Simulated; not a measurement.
H on the 1x1 (0001) surface of PdCoO2 (cut with top plane Pd), one in a 1x1 cell, energies for each (7.1 Å²). Energies are against ½ H2(g), without zero-point or thermal terms; each row is named by its start.

Host crystal: PdCoO2, a metal or without a clear band gap (PBE).

These are PBE (plane waves to 420 eV, PAW) values and carry that method's errors.

Model: 10-atom slab, 12.1 Å thick at the start under the adsorbate, 12x12x1 mesh, Fermi-Dirac 0.1 eV, dipole correction, 4 atoms held, the rest relaxed; each run with such symmetry as its start has; no spin (magnetic order not tried), no spin-orbit, no U, no dispersion correction.

A negative adsorption energy means that the adsorbate is more stable on the surface than in its reference. Starts that drift may end in the same place. Heights count from the host atoms within 0.3 Å of the top one.

```tsv
starting site	E_ads (eV)	height (Å)	nearest host atom (Å)	bonded to	Δ work function (eV)	lateral drift (Å)
top Pd	-0.48	1.52	Pd 1.52	Pd	1.32	0.0
hollow Pd-Pd-Pd over Co at depth 3.0 Å	-0.49	0.74	Pd 1.81	3 Pd	1.07	0.0
hollow Pd-Pd-Pd over O at depth 4.0 Å	-0.48	0.74	Pd 1.81	3 Pd	1.07	0.0
bridge Pd-Pd (span 2.9 Å)	-0.49	0.74	Pd 1.81	3 Pd	1.07	0.8
```
